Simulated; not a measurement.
Pair distribution function (Li-O) of Li3OBr (antiperovskite; a metastable compound), cell Li81Br27O27, begun in the crystal structure [in the run: it stayed crystalline; mean temperature 292 K (target 300 K); density 2.97 g/cm³; Γ point only, which a denser mesh shifts by -0.1 GPa in pressure and 0.00 eV/Å in forces], from MD at 292 K. Method: PBE (plane waves, PAW). Volume per atom 13.05 Å³, mean pressure 0.1 GPa.

(r (Å), g(r)): (1.22, 0.00); (1.26, 0.00); (1.30, 0.00); (1.34, 0.00); (1.38, 0.00); (1.42, 0.00); (1.46, 0.00); (1.50, 0.00); (1.54, 0.00); (1.58, 0.00); (1.62, 0.00); (1.66, 0.00); (1.70, 0.02); (1.74, 0.08); (1.78, 0.58); (1.82, 1.78); (1.86, 3.95); (1.90, 6.39); (1.94, 8.73); (1.98, 10.0); (2.02, 9.20); (2.06, 7.76); (2.10, 5.88); (2.14, 4.02); (2.18, 2.61); (2.22, 1.45); (2.26, 0.76); (2.30, 0.41); (2.34, 0.25); (2.38, 0.08); (2.42, 0.04); (2.46, 0.02); (2.50, 0.01); (2.54, 0.00); (2.58, 0.00); (2.62, 0.00); (2.66, 0.00); (2.70, 0.00); (2.74, 0.00); (2.78, 0.00); (2.82, 0.00); (2.86, 0.00); (2.90, 0.00); (2.94, 0.00); (2.98, 0.00); (3.02, 0.00); (3.06, 0.00); (3.10, 0.00); (3.14, 0.00); (3.18, 0.00); (3.22, 0.00); (3.26, 0.00); (3.30, 0.00); (3.34, 0.00); (3.38, 0.00); (3.42, 0.00); (3.46, 0.00); (3.50, 0.00); (3.54, 0.00); (3.58, 0.00); (3.62, 0.00); (3.66, 0.00); (3.70, 0.00); (3.74, 0.00); (3.78, 0.00); (3.82, 0.00); (3.86, 0.00); (3.90, 0.00); (3.94, 0.00); (3.98, 0.01); (4.02, 0.03); (4.06, 0.06); (4.10, 0.14); (4.14, 0.28); (4.18, 0.52); (4.22, 0.96); (4.26, 1.47); (4.30, 2.23); (4.34, 3.15); (4.38, 4.05); (4.42, 4.97); (4.46, 5.53); (4.50, 5.61); (4.54, 5.34); (4.58, 4.77); (4.62, 3.97); (4.66, 2.96); (4.70, 2.12); (4.74, 1.39); (4.78, 0.85)

### Question
From the above, determine where the first shell ends and the number of neighbours in it.

### Answer
g is nil from 2.5 to 3.9 Å, so any cut there serves; 2.0 O round each Li and 6.0 Li round each O in the shell, from n = 4πρ∫r²g(r)dr.
